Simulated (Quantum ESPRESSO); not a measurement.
Quantum ESPRESSO 7.5, DFT, PBE, plane waves, PseudoDojo 0.5 standard norm-conserving PBE (local tails restored to the Coulomb form): Al(111) slab of 7 layers, 1x1, atoms displaced (Al7), unrelaxed, 7 atoms. Basis and mesh were picked for this test and aren't claimed converged.

```json
{
 "cell": "2.86, 2.86, 26.03 Å; 90, 90, 60°",
 "distance_to_the_nearest_atom": "2.59 to 2.86 Å",
 "task": "scf",
 "k mesh": "10×10×1",
 "ecutwfc": "40 Ry",
 "ecutrho": "160 Ry",
 "occupations": "smearing",
 "smearing": "mv",
 "degauss": "0.02 Ry",
 "conv_thr": "7e-09 Ry",
 "tprnfor": "true",
 "tstress": "false",
 "k-point pools (-nk)": "8",
 "diagonalization": "david (default)",
 "k-points computed": "52",
 "bands": "15",
 "electrons": "21",
 "G-vectors of the density": "42475",
 "FFT grid": "24×24×200"
}
```

One run each.

All on 8 ranks. Base settings, kept where nothing else is said: mixing_mode = plain (default), mixing_beta = 0.7 (default), mixing_ndim = 8 (default). The settings tried:
- mixing_ndim = 2
- mixing_mode = local-TF
- mixing_ndim = 4
- mixing_mode = TF, mixing_beta = 1
- the base settings
- mixing_mode = TF
- mixing_beta = 0.2
- mixing_beta = 1
- mixing_mode = local-TF, mixing_beta = 0.4
- mixing_mode = TF, mixing_beta = 0.1
- mixing_mode = TF, mixing_beta = 0.4
- mixing_mode = local-TF, mixing_beta = 0.1
- mixing_mode = TF, mixing_beta = 0.2
- mixing_ndim = 16
- mixing_mode = local-TF, mixing_beta = 0.2
- mixing_beta = 0.1
- mixing_beta = 0.4

**Question.** Which settings need the fewest SCF iterations, which the most, and do any fail to converge?

**Answer.** Fewest SCF iterations, with those close behind: mixing_mode = local-TF (14); mixing_mode = TF, mixing_beta = 1 (17). Most among those that reach the base run's result: mixing_ndim = 4 (59). No count from: mixing_ndim = 2 (unfinished when stopped at the time that we allowed, after 71 SCF iterations). All the others converged.

```csv
setting,SCF iterations,end
mixing_mode = local-TF,14,converged
"mixing_mode = TF, mixing_beta = 1",17,converged
mixing_beta = 0.4,18,converged
mixing_mode = TF,19,converged
"mixing_mode = local-TF, mixing_beta = 0.4",19,converged
mixing_ndim = 16,19,converged
the base settings,20,converged
mixing_beta = 0.2,21,converged
"mixing_mode = local-TF, mixing_beta = 0.1",21,converged
mixing_beta = 0.1,22,converged
"mixing_mode = local-TF, mixing_beta = 0.2",23,converged
mixing_beta = 1,26,converged
"mixing_mode = TF, mixing_beta = 0.4",29,converged
"mixing_mode = TF, mixing_beta = 0.2",39,converged
"mixing_mode = TF, mixing_beta = 0.1",47,converged
mixing_ndim = 4,59,converged
```
